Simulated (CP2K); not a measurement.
A single point of Ba₂As with a very loose SCF threshold (I4/mmm, 6 atoms in the cell) with CP2K.

Method: PBEsol, GPW, DZVP-MOLOPT-SR-GTH basis, GTH-PBE potentials (GTH_POTENTIALS) run with CP2K.

```
CELL_PARAMETERS angstrom
      9.40748     0.00000     0.00000
      6.61004     6.69389     0.00000
     -8.00876    -3.34694     3.62746
ATOMIC_POSITIONS crystal
  Ba 0.50000 0.00000 0.50000
  Ba 0.00000 0.50000 0.50000
  Ba 0.32500 0.32500 0.00000
  Ba 0.67500 0.67500 0.00000
  As 0.13600 0.13600 0.00000
  As 0.86400 0.86400 0.00000
```

Reference input (self-consistent single point, DFT PBEsol, GPW, DZVP-MOLOPT-SR-GTH basis, GTH-PBE potentials (GTH_POTENTIALS)): CUTOFF = 500 Ry; REL_CUTOFF = 50 Ry; SMEAR/METHOD = MARZARI_VANDERBILT; SIGMA = 0.2 eV; KPOINTS/SCHEME = MONKHORST-PACK 5 5 5; XC_FUNCTIONAL = PBE:PBESOL; Ba/BASIS_SET = DZVP-MOLOPT-SR-GTH; Ba/POTENTIAL = GTH-PBE-q10; As/BASIS_SET = DZVP-MOLOPT-SR-GTH; As/POTENTIAL = GTH-PBE-q5; METHOD = GPW; EPS_DEFAULT = 1e-10. This run's input differs from it in these lines:

```diff
@@ -22,3 +22,3 @@
       SCF_GUESS ATOMIC
-      EPS_SCF 1E-6
+      EPS_SCF 0.1
       MAX_SCF 100
```

Output, abridged:

```
 SCF WAVEFUNCTION OPTIMIZATION

  Step     Update method      Time    Convergence         Total energy    Change
     1 NoMix/Diag. 0.20E+00      -     1.71029785      -115.5028550462 -1.16E+02
     2 Broy./Diag. 0.20E+00      -     0.05981569      -114.5951929693  9.08E-01
  *** SCF run converged in     2 steps ***

  Overlap energy of the core charge distribution:               0.00000000000000
  Self energy of the core charge distribution:               -236.08360422671427
  Core Hamiltonian energy:                                     47.14108841985422
  Hartree energy:                                              92.19895986958275
  Exchange-correlation energy:                                -17.85175143265954
  Smearing free energy correction:                              0.00009075150481
  Fermi energy:                                                 0.24739289586438

  Total energy:                                              -114.59519296932315

                     Mulliken Population Analysis

 #  Atom  Element  Kind  Atomic population                           Net charge
   [... lines left out ...]

 STRESS| Analytical stress tensor [bar]
 STRESS|                        x                   y                   z
 STRESS|      x       -6.39546187555E+02   1.17461442457E+04  -6.18321074482E-02
 STRESS|      y        1.17461442457E+04  -2.38378286213E+04  -3.79490123800E-02
 STRESS|      z       -6.18321074482E-02  -3.79490123800E-02  -2.87466255022E+04
 STRESS| 1/3 Trace                                            -1.77413334370E+04
```

The run met its loose threshold in 2 iterations, but the density is far from self-consistent, so its energy, forces and stress are not usable results. CP2K's final energy, printed after the part of the log shown, is -114.438 Ha, not the total energy of the last SCF step above. By that final energy, against the reference run the free energy rises by 96.9 meV/atom, the pressure goes from -0.36 to -1.77 GPa and the largest force goes from 0.713 to 0.167 eV/Å. These shifts are errors of the early stop; the smaller force does not mean a structure closer to equilibrium.

The starting cell comes from a database of published, mostly measured structures (it also holds non-ambient and calculated ones), without a prior relaxation at this level. Values carry the incompleteness of an atom-centred basis. The potentials were made for another functional than the one used. The run gives no clean gap (levels at the Fermi energy touch, overlap or are partly filled at this smearing), which alone does not show that the compound is a metal.

Cost on one core of a shared machine: roughly 50 s.
